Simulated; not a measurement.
Take GaAs in the wurtzite structure (space group P6_3mc, No. 186; a = 3.988 Å, c = 6.576 Å; a cell from a computed database, its experimental status unchecked) as the base. Axes: x lies along a and z along c of the hexagonal cell.

Modification: biaxial strain −2.24 %, plane normal [001], relaxed out of plane (Cartesian); in-plane vectors clamped, the third vector and the atoms free.

Levels (PAW): PBEsol (420 eV, no spin-orbit coupling); PBEsol+SOC (420 eV, with spin-orbit coupling).

The geometry is relaxed with PBEsol.

| Item | Result |
|---|---|
| PBEsol valence-band top at Γ | 0.00, 0.00, -0.48 eV |
| PBEsol lowest conduction level above the VBM at special points | Γ 0.51 eV; L 1.05 eV; M 1.28 eV; A 1.67 eV |

With PBEsol+SOC at the same geometry, the valence-band top at Γ (three highest Kramers pairs, from the VBM) goes from 0.00, 0.00, -0.48 eV to 0.00, -0.18, -0.66 eV; the hole mass comes out as 0.80 mₑ out of plane, 0.056 mₑ in plane (at Γ); the lowest conduction level above the VBM at special points changes from Γ 0.51 eV; L 1.05 eV; M 1.28 eV; A 1.67 eV to Γ 0.40 eV; L 0.94 eV; M 1.16 eV; A 1.56 eV.

Single points use the geometry relaxed with PBEsol. The spin-orbit shifts are approximate. The levels and masses belong to the bands next to the band gap. Effective masses come from finite differences of ±0.01 Å⁻¹. No phonon test of stability was made. This is not the structure that GaAs has at room temperature and ambient pressure.
